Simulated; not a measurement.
PBE against r2SCAN: Cs2AgBiBr6, uniaxial strain ε_zz = +0.39 %

Start from Cs2AgBiBr6 (space group Fm-3m, No. 225; a = 11.477 Å). Axes: x, y, z lie along the cube axes.

(Cell as relaxed with PBE.)

Levels (PAW, earlier PAW set): PBE (420 eV, no spin-orbit coupling); r2SCAN (500 eV, scalar-relativistic without spin-orbit coupling).

Each level relaxes its own structure.

```csv
base,PBE,r2SCAN
volume per atom,37.79 Å³,36.49 Å³
lattice parameter a,11.477 Å,11.344 Å
band gap,1.33 eV,1.67 eV
```

Modification: the cell is stretched by 0.39 % along z with no lateral relaxation; the atoms relax in the strained cell.

```csv
quantity,PBE,r2SCAN
electron mass,"0.35 mₑ along k, 0.26 mₑ across (at L)","0.36 mₑ along k, 0.27 mₑ across (at L)"
"stress (xx, yy, zz, yz, xz, xy; compression positive)","(-0.05, -0.05, -0.11, 0.00, 0.00, 0.00) GPa","(-0.06, -0.06, -0.15, 0.00, 0.00, 0.00) GPa"
band gap,1.33 eV,1.67 eV
```

PBE's band gap lies 0.346 eV below r2SCAN's. Neither level is exact; r2SCAN is the comparison here, not a measurement.

With Bi present, leaving out spin-orbit coupling can change the band edges. Effective masses come from finite differences of ±0.01 Å⁻¹. Along k means along the line from Γ to the band edge. No phonon test of stability was made.
